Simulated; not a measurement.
Base system: CuAu (space group P4/mmm, No. 123; a = 2.869 Å, c = 3.645 Å; relaxed with 0.1 eV smearing). Axes: x, y, z lie along a, b, c of the conventional cell.

All numbers come from PBE, without spin-orbit coupling.

Strains are applied to the cell and any free atomic positions relax; under biaxial strain the out-of-plane vector relaxes too.

One change was made to it. Results:

| quantity | base | after |
|---|---|---|
| shortest interatomic distance | 2.727 Å | 2.724 Å |
| band gap | zero | zero |

Question: What was done to the base?
(A) biaxial strain +0.50 %, plane normal [001], relaxed out of plane
(B) biaxial strain +3.00 %, plane normal [001], relaxed out of plane
(C) biaxial strain −1.50 %, plane normal [001], relaxed out of plane

Answer: A, biaxial strain +0.50 %, plane normal [001], relaxed out of plane. For comparison, the shortest interatomic distance in the other runs: biaxial strain +3.00 %, plane normal [001], relaxed out of plane gives 2.708 Å; biaxial strain −1.50 %, plane normal [001], relaxed out of plane gives 2.736 Å.

No phonon test of stability was made. The final runs are not spin-polarised.
